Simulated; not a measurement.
Cell and atoms of amorphous Mo$_{30}$N$_{15}$: The frame is taken from the quench, at a set temperature of 300 K (mean kinetic temperature of the stretch 357 K), run with the CHGNet potential and a short-range wall. N atoms were pushed apart under 1.9 Å during the dynamics, to hinder bonds among them. The volume is set by the preparation, not predicted. It is a model cell: composition and starting density were chosen by hand, and all elements were melted together. Formal charges leave 135 electrons over. Levels lie close to the Fermi energy in this frame, and no moments were tried. The stretch lasted under a few ps.

```yaml
crystal:
  lattice:
    - [8.22395, 0.00000, 0.00000]
    - [0.00000, 8.22395, 0.00000]
    - [0.00000, 0.00000, 8.22395]
  atoms:
    - { symbol: Mo, position: [0.45748, 0.05108, 0.93290] }
    - { symbol: Mo, position: [0.09726, 0.16873, 0.95340] }
    - { symbol: Mo, position: [0.85848, 0.65629, 0.30136] }
    - { symbol: Mo, position: [0.03196, 0.46223, 0.48516] }
    - { symbol: Mo, position: [0.33708, 0.64859, 0.64854] }
    - { symbol: Mo, position: [0.66772, 0.38274, 0.41585] }
    - { symbol: Mo, position: [0.78042, 0.37350, 0.73167] }
    - { symbol: Mo, position: [0.48395, 0.40957, 0.89647] }
    - { symbol: Mo, position: [0.98686, 0.15704, 0.27528] }
    - { symbol: Mo, position: [0.81507, 0.03835, 0.81274] }
    - { symbol: Mo, position: [0.07476, 0.45412, 0.11866] }
    - { symbol: Mo, position: [0.74112, 0.25255, 0.06618] }
    - { symbol: Mo, position: [0.71459, 0.06742, 0.41558] }
    - { symbol: Mo, position: [0.39039, 0.95284, 0.26732] }
    - { symbol: Mo, position: [0.60278, 0.74222, 0.45480] }
    - { symbol: Mo, position: [0.07451, 0.16406, 0.62453] }
    - { symbol: Mo, position: [0.35797, 0.33654, 0.57499] }
    - { symbol: Mo, position: [0.41774, 0.98808, 0.60622] }
    - { symbol: Mo, position: [0.86025, 0.64379, 0.92892] }
    - { symbol: Mo, position: [0.33825, 0.57594, 0.32758] }
    - { symbol: Mo, position: [0.39902, 0.26811, 0.22194] }
    - { symbol: Mo, position: [0.12836, 0.84711, 0.42669] }
    - { symbol: Mo, position: [0.12885, 0.46610, 0.80598] }
    - { symbol: Mo, position: [0.88017, 0.79880, 0.61636] }
    - { symbol: Mo, position: [0.06455, 0.85541, 0.11205] }
    - { symbol: Mo, position: [0.14657, 0.88372, 0.79355] }
    - { symbol: Mo, position: [0.34243, 0.72686, 0.00116] }
    - { symbol: Mo, position: [0.60087, 0.53512, 0.14721] }
    - { symbol: Mo, position: [0.59015, 0.72202, 0.80193] }
    - { symbol: Mo, position: [0.69592, 0.88360, 0.10801] }
    - { symbol: N, position: [0.09488, 0.64367, 0.28671] }
    - { symbol: N, position: [0.62492, 0.21360, 0.84562] }
    - { symbol: N, position: [0.90341, 0.03444, 0.05415] }
    - { symbol: N, position: [0.49812, 0.75044, 0.21673] }
    - { symbol: N, position: [0.65453, 0.91920, 0.63129] }
    - { symbol: N, position: [0.34275, 0.48367, 0.09476] }
    - { symbol: N, position: [0.58129, 0.09499, 0.16674] }
    - { symbol: N, position: [0.55289, 0.49645, 0.62294] }
    - { symbol: N, position: [0.50674, 0.18686, 0.45406] }
    - { symbol: N, position: [0.27159, 0.10125, 0.77520] }
    - { symbol: N, position: [0.92787, 0.57064, 0.69575] }
    - { symbol: N, position: [0.95732, 0.01621, 0.47525] }
    - { symbol: N, position: [0.19078, 0.28271, 0.37730] }
    - { symbol: N, position: [0.88148, 0.38618, 0.27644] }
    - { symbol: N, position: [0.11363, 0.67051, 0.94967] }
```

All values below come from PBE, scalar-relativistic without spin-orbit coupling (plane waves to 420 eV, PAW). Sampling: one k-point at (1/4, 1/4, 1/4); Fermi-Dirac width 0.1 eV; no spin polarisation, though the count of electrons is odd. One k-point is coarse where levels lie close to the Fermi energy, as here: forces can move by some tenths of an eV/Å on a denser mesh.

**Question.** What static pressure (without the ions' kinetic part) does the frame have on this sampling and cutoff?

**Answer.** 8.44 GPa

**Question.** What forces act on the atoms?

**Answer.** 
| atom | Fx | Fy | Fz |
|---|---|---|---|
| Mo1 | -1.39 | 0.68 | 0.92 |
| Mo2 | 0.41 | -0.21 | 0.34 |
| Mo3 | -0.95 | 0.26 | -1.84 |
| Mo4 | 0.48 | 0.17 | 0.71 |
| Mo5 | -0.36 | 0.68 | -0.46 |
| Mo6 | -0.07 | 1.27 | 0.57 |
| Mo7 | 0.56 | -0.17 | -0.63 |
| Mo8 | -1.01 | -0.35 | -2.06 |
| Mo9 | 1.56 | -0.21 | 0.31 |
| Mo10 | -0.92 | -0.33 | 0.94 |
| Mo11 | -0.44 | 0.04 | -0.17 |
| Mo12 | 0.89 | 0.67 | 0.97 |
| Mo13 | 0.49 | -2.43 | -0.14 |
| Mo14 | -1.57 | 0.15 | -0.37 |
| Mo15 | -1.04 | -0.53 | -0.25 |
| Mo16 | 0.16 | 0.53 | -0.27 |
| Mo17 | -1.14 | 0.47 | -1.48 |
| Mo18 | -0.70 | 0.15 | -0.13 |
| Mo19 | 0.85 | -0.40 | 0.52 |
| Mo20 | -0.16 | 0.43 | 1.00 |
| Mo21 | -0.51 | 0.29 | -0.21 |
| Mo22 | 1.27 | -0.18 | 0.61 |
| Mo23 | -0.55 | 0.15 | -0.55 |
| Mo24 | 0.11 | -0.21 | -0.71 |
| Mo25 | -0.53 | 0.38 | 0.75 |
| Mo26 | 0.08 | -1.27 | 0.04 |
| Mo27 | 2.33 | -0.55 | 0.56 |
| Mo28 | 0.92 | 1.68 | -1.07 |
| Mo29 | 0.37 | 0.72 | -0.20 |
| Mo30 | 1.08 | -1.26 | 0.64 |
| N31 | 1.58 | 0.26 | 0.93 |
| N32 | 0.28 | -0.73 | -0.41 |
| N33 | 0.49 | 0.51 | -0.32 |
| N34 | -0.26 | -0.73 | 0.31 |
| N35 | 0.61 | 0.33 | 0.41 |
| N36 | -0.43 | -0.62 | -0.56 |
| N37 | -0.55 | 0.14 | 0.14 |
| N38 | 0.88 | -0.11 | 1.13 |
| N39 | -0.76 | 0.03 | 0.43 |
| N40 | -0.55 | 0.24 | -0.25 |
| N41 | 0.45 | -0.72 | -0.13 |
| N42 | -0.98 | -0.22 | -0.03 |
| N43 | 0.14 | 0.11 | 0.80 |
| N44 | -0.39 | 1.10 | -0.71 |
| N45 | -0.70 | -0.20 | -0.07 |
(forces in eV/Å)
